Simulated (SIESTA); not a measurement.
Troubleshooting SIESTA: a failed run on LaInAu (P-62m, 9 atoms in the cell). The aim is a self-consistent single point with DFT, GGA PBEsol, numerical atomic orbitals DZP, PseudoDojo PBEsol standard norm-conserving potentials (rewritten from UPF to PSML).

Cell that was meant: a = 7.8453 Å, b = 7.8453 Å, c = 4.2959 Å, α = 90.00°, β = 90.00°, γ = 120.00°.

Part of the input:

```
OccupationFunction           MP
OccupationMPOrder            1
ElectronicTemperature        1160.45 K
Spin                         spin-orbit
%block DM.InitSpin
  1 0.00 0.00 0.00
  2 0.00 0.00 0.00
  3 0.00 0.00 0.00
  4 0.00 0.00 0.00
  5 0.00 0.00 0.00
  6 0.00 0.00 0.00
  7 0.00 0.00 0.00
  8 0.00 0.00 0.00
  9 0.00 0.00 0.00
%endblock DM.InitSpin

MaxSCFIterations             150
SCF.Mixer.Method             Pulay
```

Log, with long lists cut:

```
reinit: Reading from file input.fdf

reinit: System Name: LaInAu
reinit: System Label: siesta

NOTE on units for spin output:
{S} is the spin magnetic moment, in units of the Bohr magneton,
assuming a g-factor for the electron spin of exactly 2.
The spin magnetic moment is then numerically equal to the charge inbalance,
in units of electrons, between the spin-up and -down channels.

Reading KB projs from La psml data
The PSML file does not contain lj projs

Stopping Program from Node:    0
Stopping Program from Node:    0
```

Q: Read the log: what does the program object to, and what is the fix?

A: The fault is spin-orbit coupling with scalar-relativistic potentials; here the program stops on it instead of giving results. To fix it, use fully relativistic potentials, or drop the coupling. The program stopped before any SCF iteration.

The sound input it was made from differs as follows (other fixes are possible):
```diff
-Spin                         spin-orbit
-%block DM.InitSpin
-  1 0.00 0.00 0.00
-  2 0.00 0.00 0.00
-  3 0.00 0.00 0.00
-  4 0.00 0.00 0.00
-  5 0.00 0.00 0.00
-  6 0.00 0.00 0.00
-  7 0.00 0.00 0.00
-  8 0.00 0.00 0.00
-  9 0.00 0.00 0.00
-%endblock DM.InitSpin
```

With that input, the run converged in 13 iterations: free energy E − TS -20314.5369 eV; Fermi level (on the code's own zero) -4.28 eV; pressure -1.63 GPa; largest force (vector length) 0.166 eV/Å (DFT, GGA PBEsol, numerical atomic orbitals DZP, PseudoDojo PBEsol standard norm-conserving potentials (rewritten from UPF to PSML)).

On the sound input: the starting cell comes from a database of computed structures (which also holds hypothetical and non-ambient phases and stackings), without a prior relaxation at this level. Values carry the incompleteness of an atom-centred basis.
